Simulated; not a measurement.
Pressure series in KMgF3

Base system: KMgF$_{3}$ in the cubic perovskite structure (space group Pm-3m, No. 221; a = 3.9913 Å).

Cell and atoms are relaxed at each pressure.

Levels (PAW): PBEsol (420 eV, spin-orbit coupling left out); HSE06 (420 eV, no spin-orbit coupling).

Band gaps by level, all at the geometries relaxed with PBEsol:

```json
[
 {"case": "base", "PBEsol": "7.12 eV", "HSE06": "9.54 eV"},
 {"case": "pressure −2 GPa", "PBEsol": "6.91 eV", "HSE06": "9.31 eV"},
 {"case": "pressure −1 GPa", "PBEsol": "7.01 eV", "HSE06": "9.43 eV"},
 {"case": "pressure 0.3 GPa", "PBEsol": "7.15 eV", "HSE06": "9.58 eV"},
 {"case": "pressure 1.5 GPa", "PBEsol": "7.26 eV", "HSE06": "9.70 eV"},
 {"case": "pressure 3 GPa", "PBEsol": "7.40 eV", "HSE06": "9.85 eV"},
 {"case": "pressure 7.5 GPa", "PBEsol": "7.77 eV", "HSE06": "10.26 eV"},
 {"case": "pressure 10 GPa", "PBEsol": "7.96 eV", "HSE06": "10.46 eV"}
]
```

Single points use the geometry relaxed with PBEsol. HSE06 was sampled on its mesh, a few special points and the semilocal edge points, so its gap is an upper bound. Load acts through the strain it causes; cell and atoms are relaxed under it. Stability against distortions was not tested. No other phases were tried under pressure.
